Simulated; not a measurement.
Structure of amorphous Ga24O38Si (periodic cell):

```yaml
crystal:
  lattice:
    - [9.27431, 0.04225, -0.10791]
    - [0.04225, 9.24978, 0.26223]
    - [-0.10791, 0.26223, 9.22219]
  atoms:
    - { symbol: Ga, position: [0.92962, 0.81749, 0.51840] }
    - { symbol: Ga, position: [0.95609, 0.39883, 0.65736] }
    - { symbol: Ga, position: [0.65931, 0.84102, 0.70504] }
    - { symbol: Ga, position: [0.79048, 0.04407, 0.26991] }
    - { symbol: Ga, position: [0.38040, 0.35972, 0.49965] }
    - { symbol: Ga, position: [0.88836, 0.35581, 0.00472] }
    - { symbol: Ga, position: [0.13198, 0.10762, 0.55118] }
    - { symbol: Ga, position: [0.69126, 0.63567, 0.01963] }
    - { symbol: Ga, position: [0.27905, 0.80963, 0.63792] }
    - { symbol: Ga, position: [0.00474, 0.68062, 0.84812] }
    - { symbol: Ga, position: [0.39908, 0.22468, 0.01834] }
    - { symbol: Ga, position: [0.42223, 0.08295, 0.35391] }
    - { symbol: Ga, position: [0.50724, 0.69489, 0.38968] }
    - { symbol: Ga, position: [0.70877, 0.06364, 0.91424] }
    - { symbol: Ga, position: [0.10395, 0.12727, 0.18564] }
    - { symbol: Ga, position: [0.20404, 0.45022, 0.16056] }
    - { symbol: Ga, position: [0.37127, 0.54129, 0.83783] }
    - { symbol: Ga, position: [0.62706, 0.36221, 0.26143] }
    - { symbol: Ga, position: [0.00522, 0.77500, 0.15569] }
    - { symbol: Ga, position: [0.53417, 0.87250, 0.11439] }
    - { symbol: Ga, position: [0.42804, 0.09419, 0.69979] }
    - { symbol: Ga, position: [0.14578, 0.60167, 0.40576] }
    - { symbol: Ga, position: [0.76252, 0.16844, 0.55231] }
    - { symbol: Ga, position: [0.62224, 0.51374, 0.66045] }
    - { symbol: O, position: [0.50993, 0.15916, 0.87569] }
    - { symbol: O, position: [0.72061, 0.43094, 0.09290] }
    - { symbol: O, position: [0.08116, 0.85264, 0.96998] }
    - { symbol: O, position: [0.87254, 0.76660, 0.70798] }
    - { symbol: O, position: [0.31703, 0.69334, 0.47491] }
    - { symbol: O, position: [0.96832, 0.98508, 0.19938] }
    - { symbol: O, position: [0.25217, 0.98810, 0.78121] }
    - { symbol: O, position: [0.79793, 0.96788, 0.45946] }
    - { symbol: O, position: [0.63740, 0.69407, 0.55841] }
    - { symbol: O, position: [0.96974, 0.46830, 0.84944] }
    - { symbol: O, position: [0.57550, 0.58159, 0.85502] }
    - { symbol: O, position: [0.75362, 0.37018, 0.63406] }
    - { symbol: O, position: [0.66042, 0.84967, 0.91567] }
    - { symbol: O, position: [0.05286, 0.54786, 0.57532] }
    - { symbol: O, position: [0.22301, 0.67404, 0.79239] }
    - { symbol: O, position: [0.16455, 0.63942, 0.18988] }
    - { symbol: O, position: [0.05001, 0.31996, 0.13903] }
    - { symbol: O, position: [0.11045, 0.90632, 0.55703] }
    - { symbol: O, position: [0.96705, 0.20883, 0.58884] }
    - { symbol: O, position: [0.27319, 0.22346, 0.62723] }
    - { symbol: O, position: [0.65937, 0.03042, 0.11910] }
    - { symbol: O, position: [0.86468, 0.17691, 0.94252] }
    - { symbol: O, position: [0.23945, 0.09070, 0.04111] }
    - { symbol: O, position: [0.36816, 0.83833, 0.01601] }
    - { symbol: O, position: [0.60040, 0.69241, 0.18977] }
    - { symbol: O, position: [0.89151, 0.66680, 0.02671] }
    - { symbol: O, position: [0.76333, 0.22990, 0.34444] }
    - { symbol: O, position: [0.46575, 0.23652, 0.20849] }
    - { symbol: O, position: [0.46112, 0.90269, 0.64131] }
    - { symbol: O, position: [0.51007, 0.18177, 0.50614] }
    - { symbol: O, position: [0.21767, 0.10766, 0.35632] }
    - { symbol: O, position: [0.53287, 0.47637, 0.39196] }
    - { symbol: O, position: [0.70006, 0.04673, 0.70822] }
    - { symbol: O, position: [0.47806, 0.90063, 0.31284] }
    - { symbol: O, position: [0.32112, 0.41504, 0.99762] }
    - { symbol: O, position: [0.23535, 0.41610, 0.36208] }
    - { symbol: O, position: [0.43094, 0.45163, 0.67078] }
    - { symbol: O, position: [0.96884, 0.72006, 0.35348] }
    - { symbol: Si, position: [0.23590, 0.93426, 0.94876] }
```

Methods: PBE, scalar-relativistic without spin-orbit coupling; r2SCAN, scalar-relativistic without spin-orbit coupling; HSE06, scalar-relativistic without spin-orbit coupling. Neutral PBE cell, which sets geometry, pressure and energy: sampling: a 2×2×2 Γ-centred mesh; Fermi-Dirac width 0.02 eV; no spin polarisation. Exact exchange is cut at the faces of this 9 Å cell, which leaves hybrid gaps a finite-size error.

A CHGNet melt-quench gave the starting glass, which DFT then relaxed. O atoms were pushed apart during the dynamics, to hinder bonds among them. The hot cell started wider than the set density and was brought back towards it in steps. It is the lowest in DFT energy of 2 quenches. It is a model cell: composition and starting density were chosen by hand, and all elements were melted together. No dispersion term was used. The quench was far faster than any real one, so the model tends to hold more defects than a real film. One small periodic cell is one sample of the glass; other quenches scatter about these values. The volume was held where the preparation left it and the shape relaxed.

**Question.** Give the pressure, the energy against reference phases and the spacing of the highest filled and lowest empty levels.

**Answer.** 
| Quantity | Result |
|---|---|
| Pressure on a 2×2×2 Γ-centred mesh | -5.6 kbar |
| Largest force and stress component on that mesh (the relaxation ran on the zone centre alone) | 0.05 eV/Å and 0.6 GPa |
| Energy relative to beta Ga2O3 + alpha cristobalite (lowest mix at this level among the phases computed, not always the ambient ones) | 0.122 eV/atom |
| Level gap on a 2×2×2 Γ-centred mesh (PBE) | 1.44 eV |
| Level gap at the zone centre (PBE) | 1.42 eV |
| Level gap at the zone centre (r2SCAN) | 1.95 eV |
| Level gap at the zone centre (HSE06) | 3.09 eV |
| Distance between the nearest levels spread over more than a fifth of the atoms or a third of the atoms of their main element (six at least) (PBE, zone centre) | 1.90 eV |

**Question.** At PBE and the zone centre, how localised are the states just below and above the Fermi level (participation number: the atoms over which a state spreads)?

**Answer.** The highest filled state is spread over 2.8 atoms' worth, largest on O38, with weights by element (charge in smoothed Voronoi cells) O 0.95, Ga 0.05, Si 0.00. The lowest empty state is spread over 56.0 atoms' worth, largest on Ga17, with weights by element (charge in smoothed Voronoi cells) O 0.52, Ga 0.48, Si 0.01.

At PBE the levels at the filled edge of the gap are localised (band-tail or defect states), and the nearest spread-out levels lie 1.9 eV apart at the zone centre.

Neighbours within Ga-Ga 2.68 Å, Ga-O 2.34 Å, Ga-Si 2.56 Å, O-O 1.58 Å, O-Si 2.12 Å, Si-Si 2.60 Å count as bonded. Two cations that share two anions don't count as bonded, nor two that share one unless they lie closer than Ga-Ga 2.61 Å, Ga-Si 2.49 Å, Si-Si 2.38 Å.

Added carriers, by PBE, scalar-relativistic without spin-orbit coupling on the zone centre alone. Charged cells keep the cell fixed and stand in a uniform background, with no image correction, at a width of 0.01 eV; where the count is odd the moment is locked at 1 μB, unless the neutral cell bore moments. Each starts from the undistorted neutral geometry alone. PBE's self-interaction favours spread-out carriers, so it can miss traps that a hybrid finds.

**Question.** What happens at PBE when the cell takes an extra electron and the atoms relax?

**Answer.** Relaxation lowers the charged cell by 0.01 eV. The largest moves are O41 0.02 Å, Ga2 0.02 Å, O35 0.02 Å, O34 0.01 Å. The level that holds the added charge spreads over 56.0 atoms' worth, most on Ga17 (weight 0.04): a carrier spread over the cell. No bond crosses its cut-off with a change of over 0.15 Å (metal-metal contacts aside). Made neutral again at that geometry, the cell lies +0.01 eV from the neutral start.

**Question.** What happens at PBE when the cell takes a hole and the atoms relax?

**Answer.** Relaxation lowers the charged cell by 0.13 eV. The largest moves are O39 0.11 Å, O38 0.11 Å, Ga22 0.10 Å, O62 0.07 Å. The level that was emptied spreads over 4.8 atoms' worth, most on O38 (weight 0.40): a localised (trapped) carrier, which neighbours of that atom can share. No bond crosses its cut-off with a change of over 0.15 Å (metal-metal contacts aside). Made neutral again at that geometry, the cell lies +0.29 eV from the neutral start.
